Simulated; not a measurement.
Reference: ZnTe (F-43m), r2SCAN with spin-orbit coupling, rigid bands (plane waves, PAW); axes and stresses refer to this cell.

```xyz
2
Lattice="0.0000 3.0574 3.0574 3.0574 0.0000 3.0574 3.0574 3.0574 0.0000" Properties=species:S:1:pos:R:3 pbc="T T T"
Zn     3.0574     3.0574     3.0574
Te     1.5287     1.5287     1.5287
```

- hole conductivity mass = 0.48 mₑ
- electron conductivity mass = 0.117 mₑ
- band gap = 1.52 eV

**Question.** Change: hydrostatic pressure -2 GPa. What happens to hole conductivity mass, electron conductivity mass, band gap?

**Answer.** hole conductivity mass grows to 0.52 mₑ; electron conductivity mass drops to 0.108 mₑ; band gap decreases to 1.30 eV.

**Question.** Change: hydrostatic pressure 10 GPa. What happens to hole conductivity mass, electron conductivity mass, band gap?

**Answer.** hole conductivity mass drops to 0.38 mₑ; electron conductivity mass rises to 0.35 mₑ; band gap rises to 1.95 eV.

**Question.** Change: uniaxial stress along [111] of 1 GPa (compression positive). What happens to hole conductivity mass, electron conductivity mass, band gap?

**Answer.** hole conductivity mass decreases to 0.41 mₑ; electron conductivity mass moves little, to 0.119 mₑ; band gap moves little, to 1.51 eV.

Masses are for dilute carriers at 300 K, harmonic means over directions unless an axis is named. Stresses and pressures are the targets of the relaxation.  The structure type is held under load, also where the real crystal would transform.
